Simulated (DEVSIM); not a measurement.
Device: Pt/ZrO2/SiO2/p-Si capacitor, at 300 K.

| layer (left to right) | material | thickness (nm) | Na (cm⁻³) |
|---|---|---|---|
| 1 | ZrO2 | 17.0 | - |
| 2 | SiO2 | 0.650 | - |
| 3 | Si | 2400 | 5.6e16 |

Metal gate on the left, work function 5.6 eV. Fixed charge at the semiconductor interface -1.36e12 cm⁻² (in units of +e); interface traps 7.7e11 cm⁻² eV⁻¹, uniform in energy, neutral level at 0.3 of the gap above the valence band.

The device is made up for the run: typed textbook-type constants, with dimensions and the other settings drawn at random. Values at 300 K.

```csv
parameter,ZrO2,SiO2,Si
gap (eV),5.7,9,1.124
affinity (eV),2.6,0.9,4.05
permittivity,25,3.9,11.7
Nc (cm⁻³),-,-,2.86e19
Nv (cm⁻³),-,-,3.1e19
```

Simulated with DEVSIM: 1D Poisson equation in equilibrium, Boltzmann statistics, complete ionisation; no quantum confinement or tunnelling. Metal contacts follow the ideal Schottky-Mott rule: no Fermi-level pinning, no interface dipoles.

Q: Tabulate band edges, carrier densities and field at 1.2 V on the gate.

A: Energies count from the Fermi level of the right contact; mesh points crowd at the junctions.

```csv
x (μm),Ec (eV),Ev (eV),n (cm⁻³),p (cm⁻³),field (V/cm)
0.000,1.800,-3.900,< 1e2,< 1e2,140000
0.001451,1.820,-3.880,< 1e2,< 1e2,140000
0.004461,1.862,-3.838,< 1e2,< 1e2,140000
0.01008,1.941,-3.759,< 1e2,< 1e2,140000
0.01528,2.014,-3.686,< 1e2,< 1e2,140000
0.01687,2.036,-3.664,< 1e2,< 1e2,140000
0.01741,3.775,-5.226,< 1e2,< 1e2,900000
0.01920,0.656,-0.468,2.7e8,4.3e11,69000
0.02280,0.681,-0.443,1.0e8,1.1e12,66000
0.03121,0.734,-0.390,1.4e7,8.6e12,59000
0.05083,0.833,-0.291,290000,4.0e14,42000
0.1251,0.957,-0.167,2400,4.8e16,2100
0.2698,0.961,-0.163,2100,5.6e16,≈ 0
0.6071,0.961,-0.163,2100,5.6e16,≈ 0
1.619,0.961,-0.163,2100,5.6e16,≈ 0
2.076,0.961,-0.163,2100,5.6e16,≈ 0
2.277,0.961,-0.163,2100,5.6e16,≈ 0
2.358,0.961,-0.163,2100,5.6e16,≈ 0
2.399,0.961,-0.163,2100,5.6e16,≈ 0
2.410,0.961,-0.163,2100,5.6e16,≈ 0
2.415,0.961,-0.163,2100,5.6e16,≈ 0
2.418,0.961,-0.163,2100,5.6e16,≈ 0
```
